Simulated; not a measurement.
The program is run on CdI2 (P-3m1, 3 atoms in the cell), and the run fails. The aim is a self-consistent single point with DFT, PBEsol, plane waves, PAW files made with PBE.

Cell that was meant: a = 4.3459 Å, b = 4.3459 Å, c = 7.3971 Å, α = 90.00°, β = 90.00°, γ = 120.00°.

Part of the input:

Input:
```yaml
    - [-2.172967, 3.763690, 0.000000]
    - [0.000000, 0.000000, 7.397066]
  atoms:
    - { symbol: Cd, position_ang: [0.000000, 0.000000, 0.000000] }
    - { symbol: I, position_ang: [0.333335, 0.666666, 0.235789] }
    - { symbol: I, position_ang: [0.666669, 0.333331, 0.764213] }
kpoints:
  mp_grid: { grid: [7, 7, 4] }
hamiltonian:
```

The program printed (abridged):

```
SCF iter   1: F=—  HF=-20765.637123 eV  |F-HF|=—  |Δ(HF+E_count)|=         —  Δρ=4.41e-1  dr2=2.58e2  ethr=3.10e-3  ⟨swp⟩=16.5  Hψ=36083  notcnv=0  defer=513
all-band conjugate gradients solve this SCF's bands
preconditioner: auto → Resta (q_TF=auto, 2.385 Å⁻¹)
SCF iter   2: F=—  HF=-20710.703206 eV  |F-HF|=—  |Δ(HF+E_count)|=    5.49e1  Δρ=1.72e-1  dr2=3.03e1  ethr=3.10e-3  ⟨swp⟩=12.0  Hψ=23174  notcnv=0  defer=463
   [... lines left out ...]
SCF iter   9: F=—  HF=-20711.064839 eV  |F-HF|=—  |Δ(HF+E_count)|=   8.45e-5  Δρ=1.65e-4  dr2=3.81e-5  ethr=1.69e-7  ⟨swp⟩=3.6  Hψ=8552  notcnv=0  defer=396
SCF iter  10: F=—  HF=-20711.064832 eV  |F-HF|=—  |Δ(HF+E_count)|=   6.99e-6  Δρ=2.84e-5  dr2=7.61e-7  ethr=7.06e-8  ⟨swp⟩=2.9  Hψ=6340  notcnv=0  defer=396
SCF iter  11: F=-20711.064833 eV  HF=-20711.064833 eV  |F-HF|=1.35e-8  |Δ(HF+E_count)|=   2.70e-7  Δρ=8.92e-6  dr2=6.70e-8  ethr=1.85e-10  ⟨swp⟩=38.1  Hψ=53740  notcnv=0
Error: refused after 11 iterations: one_centre_occupation = 1.23e1 (threshold 2.00e0); read on the I atom at site 1 (counted from 0), in its partial waves of l = 3. The loop had accepted its state. The figure is how many electrons the atom's PAW partial-wave expansion lays in one spin orbital inside its sphere. Of a state that the partial waves describe, at an atom whose sphere does not reach far into another's, it is at most what a level can hold: about one, and more with the corrected tetrahedra; the threshold leaves room over one. Most likely the run has filled a ghost state, a level that the dataset's projectors bind and the atom lacks (a dataset that is sound under one [...]
```

**Question.** What is wrong, and how is it fixed?

**Answer.** The fault is this: fractional positions typed under position_ang. Numbers meant as fractions of the cell vectors were read as lengths, or the reverse, so the atoms sit in the wrong places. To fix it, make label and numbers agree, by changing either. The run ended without a result after 11 iterations.

An input that runs soundly differs in these lines (not the only fix; some lines may just follow from the change or write a value another way):
```diff
-    - { symbol: Cd, position_ang: [0.000000, 0.000000, 0.000000] }
-    - { symbol: I, position_ang: [0.333335, 0.666666, 0.235789] }
-    - { symbol: I, position_ang: [0.666669, 0.333331, 0.764213] }
+    - { symbol: Cd, position: [0.000000, 0.000000, 0.000000] }
+    - { symbol: I, position: [0.333333, 0.666667, 0.235790] }
+    - { symbol: I, position: [0.666667, 0.333333, 0.764210] }
```

With that input, the run converged in 7 iterations: free energy E − TS (on the zero of these files) -23050.2498 eV; top of the valence band (on the code's own zero) 4.56 eV; gap on the k-point mesh 2.26 eV; pressure -2.24 GPa; largest force (vector length) 0.398 eV/Å (DFT, PBEsol, plane waves, PAW files made with PBE).

On the sound input: the starting cell comes from a database of computed structures (which also holds hypothetical and non-ambient phases and stackings), without a prior relaxation at this level. Its lattice was rescaled by a random factor within 2.5 % of one. Spin-orbit coupling is off. The program's pressure includes its estimate of the finite-basis (Pulay) stress.
